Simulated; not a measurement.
# A constructed model of the (111) surface of diamond, full Sb adlayer on top sites (bottom of the slab: 1 H on 1 bottom site)

Method: PBE (plane waves to 420 eV, PAW).

Slab: 10 atoms, 10.1 Å thick at the start with caps and adatoms (thin: gaps and levels are the slab's own); k 12x12x1, smearing 0.025 eV, dipole-corrected; 2 atoms held, the rest relaxed; symmetry of the start imposed; no spin (no spin-polarised run to compare, though such a face may carry moments), no spin-orbit, no U. The slab shows no gap on its mesh. It is one candidate, not shown to be the stable structure of the face.

The work function of the top face comes out as 3.62 eV. The energy released by relaxation comes out as 0.12 eV and the cost comes out as about 70 core-seconds (a rough figure).
